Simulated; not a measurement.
# SiS2 (Ibam, No. 72)

Computed with PBE (plane waves, PAW).

Numerical settings: plane-wave cutoff 520 eV, 8×8×8 k mesh, Fermi–Dirac smearing 0.01 eV, scalar-relativistic PAW data made under PBE.

Cell: relaxed at this level.

```
Item                                                      Value
-------------------------------------------  ------------------
equilibrium volume per atom                       33.10 Å³/atom
bulk modulus                                           1.00 GPa
band gap                                     3.09 eV (indirect)
smallest direct gap on the k points sampled             3.43 eV
direct gap at Γ                                         4.02 eV
```

Note: the cell is over a tenth larger than the published one: the level's own overestimate first of all, though another phase or state, or a fault of the published cell, is possible; the bulk modulus comes from volumes at which shape and atoms were relaxed; the cell has widely spaced layers and the level no dispersion term, so their spacing and the moduli can rest on weak binding.

Static lattice: no zero-point or thermal effects.
